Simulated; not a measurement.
O vacancy + Y on the Hf site + Y on the Hf site in monoclinic HfO2 (start: the O(1,3-fold) site; Hf 2.05 Å away; Hf 2.07 Å away; 96-site cell, 2×2×2 shifted sampling). Method: PBE, PAW (plane waves to 420 eV). Total energies of the localised charge states, counted from that of charge 0, and their image corrections (point charge with alignment); the host's valence-band maximum lies at 13.691 eV on the cells' energy zero and its gap is 4.04 eV.

```
charge         moment (μB)  E − E(first) (eV)  correction (eV)
------  ------------------  -----------------  ---------------
0       not spin-polarised              0.000            0.000
−1                     1.0             16.322            0.357
```

Task: Derive the transition levels above the valence-band maximum and say which of them are thermodynamic.

Result: A level is the Fermi energy at which two charges have equal formation energy: ε(q/q′) = [E(q′) + corr(q′) − E(q) − corr(q)] / (q − q′) − E_VBM.
ε(0/−1) = [(16.322 + 0.357) − (0.000 + 0.000)] / 1 − 13.691 = 2.99 eV
Thermodynamic levels at least 0.1 eV inside the gap: (0/−1) at 2.99 eV. They hold to tenths of an eV in this cell. Only the charges listed were compared. At charge +1 the carrier sat in host band states, shallow at most. The geometries come from one start. Flagged in the runs: a doubtful potential alignment, a host whose relaxation on this sampling wasn't shown to rest.
